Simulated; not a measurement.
One Si atom replaced by Sb at boundaries of Si (diamond structure)

Computed with PBE (plane waves to 420 eV, PAW).

One solute atom a bicrystal cell (high coverage), four sites within some 4 Å of a boundary against the site farthest from both (5 Å or so); the lowest of the four is given, negative where the solute is drawn in.

Each cell is one repeat long along the tilt axis (3.87 Å for [1-10], 5.47 Å for [001]), so the solutes form rows at that spacing, and boundary reconstructions that need a longer repeat are left out. Such reconstructions could change these energies.

Spin-orbit coupling is left out.

```json
[
 {"boundary": "Σ9 (221) [1-10] symmetric tilt", "segregation energy (eV)": "-0.14"},
 {"boundary": "Σ11 (113) [1-10] symmetric tilt", "segregation energy (eV)": "-0.69"},
 {"boundary": "Σ5 (310) [001] symmetric tilt", "segregation energy (eV)": "-0.12"},
 {"boundary": "Σ3 (111) [1-10] symmetric tilt (twin orientation)", "segregation energy (eV)": "-0.087"},
 {"boundary": "Σ13 (510) [001] symmetric tilt", "segregation energy (eV)": "?"},
 {"boundary": "Σ27 (115) [1-10] symmetric tilt", "segregation energy (eV)": "?"},
 {"boundary": "Σ3 (112) [1-10] symmetric tilt", "segregation energy (eV)": "-0.90"}
]
```

**Question.** Complete the blanks.

**Answer.** 
- Σ13 (510) [001] symmetric tilt, segregation energy (eV): -0.73
- Σ27 (115) [1-10] symmetric tilt, segregation energy (eV): -0.57
